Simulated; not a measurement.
Reference: GaN (F-43m), r2SCAN with spin-orbit coupling, rigid bands (plane waves, PAW); axes and stresses refer to this cell.

```
CELL_PARAMETERS angstrom
      0.00000     2.24906     2.24906
      2.24906     0.00000     2.24906
      2.24906     2.24906     0.00000
ATOMIC_POSITIONS crystal
  Ga 0.00000 0.00000 0.00000
  N  0.25000 0.25000 0.25000
```

The band gap is 2.17 eV. The Seebeck coefficient, n-type 1e19 cm⁻³ is -106 μV/K and the hole conductivity mass is 0.96 mₑ.

```
Change                                                         band gap  Seebeck coefficient, n-type 1e19 cm⁻³  hole conductivity mass
-------------------------------------------------------------  --------  -------------------------------------  ----------------------
biaxial stress in (110) of 8 GPa (compression positive)         2.23 eV                              -111 μV/K                 0.79 mₑ
biaxial stress in (111) of 4 GPa (compression positive)         2.22 eV                              -109 μV/K                 0.88 mₑ
hydrostatic pressure of -4 GPa (compression positive)           2.02 eV                              -101 μV/K                 0.97 mₑ
hydrostatic pressure of -8 GPa (compression positive)                 ?                                      ?                 0.99 mₑ
hydrostatic pressure of 8 GPa (compression positive)                  ?                              -114 μV/K                 0.93 mₑ
uniaxial stress along [110] of -20 GPa (compression positive)         ?                               -94 μV/K                 0.57 mₑ
```

Task: Complete the blanks.

Result: 
- hydrostatic pressure of -8 GPa (compression positive), band gap: 1.85 eV
- hydrostatic pressure of -8 GPa (compression positive), Seebeck coefficient, n-type 1e19 cm⁻³: -96 μV/K
- hydrostatic pressure of 8 GPa (compression positive), band gap: 2.43 eV
- uniaxial stress along [110] of -20 GPa (compression positive), band gap: 1.57 eV

Masses are for dilute carriers at 300 K, harmonic means over directions unless an axis is named. Seebeck coefficients are for the stated density at 300 K, with one relaxation time for all states and whether or not that doping can be reached. Stresses and pressures are the targets of the relaxation.  The structure type is held under load, also where the real crystal would transform.

GaN (F-43m) is not the form stable at room temperature and pressure; it is a metastable, high-pressure, high- or low-temperature or hypothetical form.
